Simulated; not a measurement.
KNbO3 under a change: Mo on a Nb site, symmetric start

Start from a 20-atom supercell of KNbO$_{3}$ in the cubic perovskite structure (space group Pm-3m, No. 221; a = 3.987 Å) at its relaxed geometry.

One thing is altered: one Nb atom is replaced by Mo, atoms relaxed at fixed cell.

The values are results of PBEsol, scalar-relativistic without spin-orbit coupling, earlier PAW set, not measurements. Settings: 4×4×4 k-points, 0.01 eV Fermi–Dirac smearing.

| quantity | base | changed | shift |
|---|---|---|---|
| pressure | 0.0 GPa | -2.7 GPa | -2.7 GPa |
| gap of the supercell | 1.53 eV | zero | – |
| total moment of the cell | – | 0.3 μB | – |
| largest displacement of a host atom from its site in the perfect cell | – | 0.04 Å | – |
| mean distance from the defect site to its nearest host atoms | 3.77 bohr | 3.69 bohr | -0.073 bohr |

Other magnetic orders, which the real material may have, were not ruled out. In so small a cell the defect repeats every few ångströms: this is an ordered compound, not a dilute defect. The mesh was chosen for an insulator and is coarse for the gapless case. The defect started on the symmetric site and kept its symmetry, so it may sit on a saddle. Starting moments died away, wholly or in part, for Mo on a Nb site; another magnetic solution may exist. No Hubbard U is applied, and correlation can decide whether such a compound is a metal. Many cubic perovskites are stable only at high temperature; tilts and polar distortions were not tested. The defect cell is spin-polarised and ends with 0.3 μB, a fractional moment that hangs on the mesh and smearing. This is not the structure that KNbO3 has at room temperature and ambient pressure.
